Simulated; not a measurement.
A 32-atom cell of Cd(S,Se) started in the wurtzite structure, site fractions S 0.875, Se 0.125, short-range order -0.05 in the first shell of the mixed sites (0 is random, a negative value favours unlike neighbours), space group Cm at the end. The mixed sublattice has 16 sites.

The mixing enthalpy is taken against the end members in the wurtzite type, relaxed in the same cell and mesh.

All values below come from PBE (plane waves to 420 eV, PAW). No spin–orbit coupling; PBE gaps are too small against experiment. Its k-point mesh 4×4×2, Fermi–Dirac width 0.01 eV.

```tsv
cell	energy at zero smearing (eV)
CdS	-146525.296
CdSe	-219596.707
Cd8S7Se	-155659.135
```

Task: Work out the mixing enthalpy per mixed site and the interaction parameter Ω of a regular solution.

Result: With x = 2/16 of the second end member, ΔH = [-155659.135 − 14/16 × (-146525.296) − 2/16 × (-219596.707)] / 16 = 5 meV against the separate end members. Ω = ΔH / x(1 − x) = 50 meV, which puts the top of the miscibility gap of this model at Ω / 2k = 290 K.
